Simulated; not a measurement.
# AlWB, pressure series

Start from AlWB (space group Cmcm, No. 63).

```yaml
crystal:
  lattice:
    - [1.59698, -6.95717, 0.00000]
    - [1.59698, 6.95717, 0.00000]
    - [0.00000, 0.00000, 3.10063]
  atoms:
    - { symbol: Al, position: [0.69970, 0.30030, 0.25000] }
    - { symbol: Al, position: [0.30030, 0.69970, 0.75000] }
    - { symbol: B, position: [0.53428, 0.46572, 0.25000] }
    - { symbol: B, position: [0.46572, 0.53428, 0.75000] }
    - { symbol: W, position: [0.08995, 0.91005, 0.75000] }
    - { symbol: W, position: [0.91005, 0.08995, 0.25000] }
```

Cell and atoms are relaxed at each pressure.

Calculations: PBEsol (PAW, no SOC).

Notes on the quantities. enthalpy: H = E + PV relative to the base's energy.

```json
[
 {"case": "base", "volume per atom": "11.48 Å³", "enthalpy": "–"},
 {"case": "pressure 0.3 GPa", "volume per atom": "11.47 Å³", "enthalpy": "+0.02 eV/atom"},
 {"case": "pressure 0.7 GPa", "volume per atom": "11.45 Å³", "enthalpy": "+0.05 eV/atom"},
 {"case": "pressure 1.5 GPa", "volume per atom": "11.41 Å³", "enthalpy": "+0.11 eV/atom"},
 {"case": "pressure 3 GPa", "volume per atom": "(withheld)", "enthalpy": "+0.21 eV/atom"}
]
```

Q: Fill in the withheld entries from the trend.

A: 
- pressure 3 GPa, volume per atom: 11.34 Å³

Load acts through the strain it causes; cell and atoms are relaxed under it. Whether these cells are dynamically stable was not tested. All final runs are without spin polarisation.
